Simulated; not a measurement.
```yaml
crystal:
  lattice:
    - [3.26561, 0.00000, 0.00000]
    - [0.00000, 3.26561, 0.00000]
    - [0.00000, 0.00000, 28.32612]
  atoms:
    - { symbol: Be, position: [0.00000, 0.00000, 0.99144] }
    - { symbol: S, position: [0.50000, 0.00000, 0.03632] }
    - { symbol: Be, position: [0.50000, 0.50000, 0.08071] }
    - { symbol: S, position: [0.00000, 0.50000, 0.12547] }
    - { symbol: Be, position: [0.00000, 0.00000, 0.17020] }
    - { symbol: S, position: [0.50000, 0.00000, 0.21491] }
    - { symbol: Be, position: [0.50000, 0.50000, 0.25964] }
    - { symbol: S, position: [0.00000, 0.50000, 0.30436] }
    - { symbol: Be, position: [0.00000, 0.00000, 0.34908] }
    - { symbol: S, position: [0.50000, 0.00000, 0.39381] }
    - { symbol: Be, position: [0.50000, 0.50000, 0.43856] }
    - { symbol: S, position: [0.00000, 0.50000, 0.48296] }
    - { symbol: Be, position: [0.00000, 0.00000, 0.52783] }
    - { symbol: O, position: [0.50000, 0.00000, 0.55549] }
    - { symbol: Zn, position: [0.50000, 0.50000, 0.59645] }
    - { symbol: O, position: [0.00000, 0.50000, 0.63729] }
    - { symbol: Zn, position: [0.00000, 0.00000, 0.67813] }
    - { symbol: O, position: [0.50000, 0.00000, 0.71886] }
    - { symbol: Zn, position: [0.50000, 0.50000, 0.75964] }
    - { symbol: O, position: [0.00000, 0.50000, 0.80041] }
    - { symbol: Zn, position: [0.00000, 0.00000, 0.84115] }
    - { symbol: O, position: [0.50000, 0.00000, 0.88198] }
    - { symbol: Zn, position: [0.50000, 0.50000, 0.92283] }
    - { symbol: O, position: [0.00000, 0.50000, 0.96379] }
```

Levels used, each named beside its values: PBE (plane waves to 420 eV, PAW); HSE06 (plane waves to 420 eV, PAW). Geometries and values that name no level are of the first. Scalar-relativistic, without spin–orbit coupling; PBE gaps are too small against experiment. Its k-point mesh 7×7×1, Fermi–Dirac width 0.01 eV. HSE06 ran on meshes of its own (6×6×4); its edges and gaps are taken over the mesh and over extra points off it, mostly where PBE has its edges.

This cell holds two materials in layers. Name them, and give its gap and band alignment.

A (001) superlattice of 6 double layers of BeS and 6 of ZnO (both in the zinc blende type), in-plane lattice that of ZnO; the first cation plane of ZnO is replaced by that of BeS, so both interfaces are alike; the cell holds Be7S6O6Zn5 (ZnO held in this type, which need not be the stable form). Offsets are the edge of ZnO less that of BeS.
```
Property                                                                                Value
----------------------------------------------------------------------  ---------------------
strain of bulk BeS held on this lattice, in plane and along the normal  -5.29 %, then +3.93 %
PBE gap of the superlattice over the mesh and listed points off it                    0.28 eV
valence offset, ZnO less BeS (PBE)                                                   -1.22 eV
valence offset, ZnO less BeS (HSE06 edges on the PBE line-up)                        -1.83 eV
```
